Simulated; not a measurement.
# 1T (CdI2-type) VBr₂

The numbers are results of r²SCAN+rVV10 (PAW), not measurements.

Numerical settings: plane-wave cutoff 560 eV, 12×12×6 k mesh (along the axes of the cell as run), Fermi–Dirac smearing 0.01 eV, spin-polarised start, scalar-relativistic PAW data made under PBE.

Cell (relaxed at this level):

```
VBr2
1.0
    3.79723     0.00000     0.00000
   -1.89862     3.28850     0.00000
    0.00000     0.00000     6.13047
V Br
1 2
Direct
  0.00000   0.00000   0.00000
  0.33333   0.66667   0.23896
  0.66667   0.33333   0.76104
```

```json
{
 "bulk modulus B0": "21.1 GPa",
 "band_gap": "2.13 eV (direct)",
 "Γ–Γ gap": "2.86 eV"
}
```

Note: the run is ferromagnetic (3 μB per cell), an order that was assumed, not searched for or taken from measurement (VBr₂ is an antiferromagnet at low temperature); the relaxation could not lower the start's symmetry, so the cell can be a saddle point above a distorted one; the bulk modulus comes from volumes at which shape and atoms were relaxed.

Spin–orbit coupling is not included.

The computed numbers hold no vibrational or temperature effects.

It cost about 25 core-minutes (a rough figure) of CPU time.
